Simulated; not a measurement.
Start of a relaxation of (ZnO)6/(CdO)6 wurtzite (0001) superlattice on ZnO +2.0% (CdO held in this type, which need not be the stable form):

```yaml
crystal:
  lattice:
    - [3.34507, 0.00000, 0.00000]
    - [-1.67254, 2.89692, 0.00000]
    - [0.00000, 0.00000, 34.17122]
  atoms:
    - { symbol: Zn, position: [0.33333, 0.66667, 0.00000] }
    - { symbol: O, position: [0.33333, 0.66667, 0.05743] }
    - { symbol: Zn, position: [0.66667, 0.33333, 0.07638] }
    - { symbol: O, position: [0.66667, 0.33333, 0.13381] }
    - { symbol: Zn, position: [0.33333, 0.66667, 0.15275] }
    - { symbol: O, position: [0.33333, 0.66667, 0.21019] }
    - { symbol: Zn, position: [0.66667, 0.33333, 0.22913] }
    - { symbol: O, position: [0.66667, 0.33333, 0.28656] }
    - { symbol: Zn, position: [0.33333, 0.66667, 0.30550] }
    - { symbol: O, position: [0.33333, 0.66667, 0.36294] }
    - { symbol: Zn, position: [0.66667, 0.33333, 0.38188] }
    - { symbol: O, position: [0.66667, 0.33333, 0.43931] }
    - { symbol: Cd, position: [0.33333, 0.66667, 0.46171] }
    - { symbol: O, position: [0.33333, 0.66667, 0.52961] }
    - { symbol: Cd, position: [0.66667, 0.33333, 0.55200] }
    - { symbol: O, position: [0.66667, 0.33333, 0.61990] }
    - { symbol: Cd, position: [0.33333, 0.66667, 0.64229] }
    - { symbol: O, position: [0.33333, 0.66667, 0.71019] }
    - { symbol: Cd, position: [0.66667, 0.33333, 0.73258] }
    - { symbol: O, position: [0.66667, 0.33333, 0.80048] }
    - { symbol: Cd, position: [0.33333, 0.66667, 0.82287] }
    - { symbol: O, position: [0.33333, 0.66667, 0.89077] }
    - { symbol: Cd, position: [0.66667, 0.33333, 0.91316] }
    - { symbol: O, position: [0.66667, 0.33333, 0.98106] }
```

All values below come from PBE (plane waves to 420 eV, PAW). No spin–orbit coupling. Its k-point mesh 12×12×1, Fermi–Dirac width 0.01 eV.

Held fixed: cell quantities a, b, angles; free forces relaxed under 0.02 eV/Å.

### Question
What does it relax into, and how much energy is released?

### Answer
The energy falls by 1.154 eV, and the end has space group P3m1, which the start had and the run cannot lower.

```yaml
crystal:
  lattice:
    - [3.34507, 0.00000, 0.00000]
    - [-1.67254, 2.89692, 0.00000]
    - [0.00000, 0.00000, 34.82243]
  atoms:
    - { symbol: Zn, position: [0.33333, 0.66667, 0.00219] }
    - { symbol: O, position: [0.33333, 0.66667, 0.05930] }
    - { symbol: Zn, position: [0.66667, 0.33333, 0.07718] }
    - { symbol: O, position: [0.66667, 0.33333, 0.13431] }
    - { symbol: Zn, position: [0.33333, 0.66667, 0.15218] }
    - { symbol: O, position: [0.33333, 0.66667, 0.20932] }
    - { symbol: Zn, position: [0.66667, 0.33333, 0.22718] }
    - { symbol: O, position: [0.66667, 0.33333, 0.28431] }
    - { symbol: Zn, position: [0.33333, 0.66667, 0.30222] }
    - { symbol: O, position: [0.33333, 0.66667, 0.35930] }
    - { symbol: Zn, position: [0.66667, 0.33333, 0.37739] }
    - { symbol: O, position: [0.66667, 0.33333, 0.43367] }
    - { symbol: Cd, position: [0.33333, 0.66667, 0.46254] }
    - { symbol: O, position: [0.33333, 0.66667, 0.52489] }
    - { symbol: Cd, position: [0.66667, 0.33333, 0.55422] }
    - { symbol: O, position: [0.66667, 0.33333, 0.61646] }
    - { symbol: Cd, position: [0.33333, 0.66667, 0.64580] }
    - { symbol: O, position: [0.33333, 0.66667, 0.70807] }
    - { symbol: Cd, position: [0.66667, 0.33333, 0.73734] }
    - { symbol: O, position: [0.66667, 0.33333, 0.79973] }
    - { symbol: Cd, position: [0.33333, 0.66667, 0.82883] }
    - { symbol: O, position: [0.33333, 0.66667, 0.89149] }
    - { symbol: Cd, position: [0.66667, 0.33333, 0.92035] }
    - { symbol: O, position: [0.66667, 0.33333, 0.98420] }
```
